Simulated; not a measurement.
Base system: MgTe in the wurtzite structure (space group P6_3mc, No. 186; a = 4.561 Å, c = 7.413 Å).

Calculations: PBEsol, no spin-orbit coupling, earlier PAW set.

One change was made to it. Results:

```json
[
 {"quantity": "band gap", "base": "2.39 eV", "after": "2.93 eV"},
 {"quantity": "volume per atom", "base": "33.38 Å³", "after": "28.05 Å³"},
 {"quantity": "gap character", "base": "direct at Γ", "after": "indirect, Γ → M"},
 {"quantity": "valence-band top at Γ (three highest levels, from the VBM)", "base": "0.00, -0.02, -0.02 eV", "after": "0.00, -0.06, -0.06 eV"}
]
```

Which of these changes matches the shifts?
A. pressure 9 GPa
B. pressure −1 GPa
C. pressure 45 GPa

A, pressure 9 GPa. For comparison, the band gap in the other runs: pressure 45 GPa gives 0.37 eV; pressure −1 GPa gives 2.26 eV.

From pressure 45 GPa on, the axis ratios lie over 15 % from the base's, so the cell there is far from its starting form. Spin-orbit coupling, missing from the scalar runs, can matter with Te. Load acts through the strain it causes; cell and atoms are relaxed under it. No phonon test of stability was made. Tetrahedral semiconductors of this kind turn to denser phases somewhere between about 1 and 50 GPa; those were not computed, so compressed cells here can lie past the real transition. Along this pressure series the structure jumps between pressure 9 GPa and pressure 18 GPa; cells beyond that are another form of it. Labels are those of the standard path for the cell's own space group.
